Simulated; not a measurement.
## BaF2: response to strain

The parent structure is BaF2 in the fluorite structure (space group Fm-3m, No. 225; a = 6.246 Å). Axes: x, y, z lie along the cube axes.

Strains are applied to the cell and any free atomic positions relax; under biaxial strain the out-of-plane vector relaxes too; under stress the whole cell relaxes.

Calculations: DFT with PBE, PAW potentials and a 420 eV plane-wave cutoff, no SOC.

Notes on the quantities. energy relative to the base: free energy F.

| case | band gap | energy relative to the base | shortest interatomic distance |
|---|---|---|---|
| base | 6.73 eV | 0 meV/atom | 2.705 Å |
| biaxial strain −2.59 %, plane normal [001], relaxed out of plane | 6.80 eV | +8.1 meV/atom | 2.679 Å |
| biaxial strain −1.43 %, plane normal [001], relaxed out of plane | 6.78 eV | +2.5 meV/atom | 2.690 Å |
| biaxial strain −1.16 %, plane normal [001], relaxed out of plane | (withheld) | (withheld) | (withheld) |
| biaxial strain −4.44 %, plane normal [110], relaxed out of plane | 6.84 eV | +25 meV/atom | 2.617 Å |
| isotropic strain −2.75 % | 7.10 eV | +26 meV/atom | 2.630 Å |
| isotropic strain +0.85 % | 6.61 eV | +2.2 meV/atom | 2.728 Å |
| tensor shear ε_xz = −2.89 % | 6.71 eV | +5.0 meV/atom | 2.671 Å |
| uniaxial stress, 3 GPa compression along x | 6.68 eV | +8.9 meV/atom | 2.690 Å |
| uniaxial stress, 8 GPa tension along z | 6.08 eV | +55 meV/atom | 2.761 Å |

Problem. Some entries are withheld; estimate them.

Solution. 
- biaxial strain −1.16 %, plane normal [001], relaxed out of plane, band gap: 6.77 eV
- biaxial strain −1.16 %, plane normal [001], relaxed out of plane, energy relative to the base: +1.6 meV/atom
- biaxial strain −1.16 %, plane normal [001], relaxed out of plane, shortest interatomic distance: 2.693 Å

Stability under load was not tested beyond the relaxation.
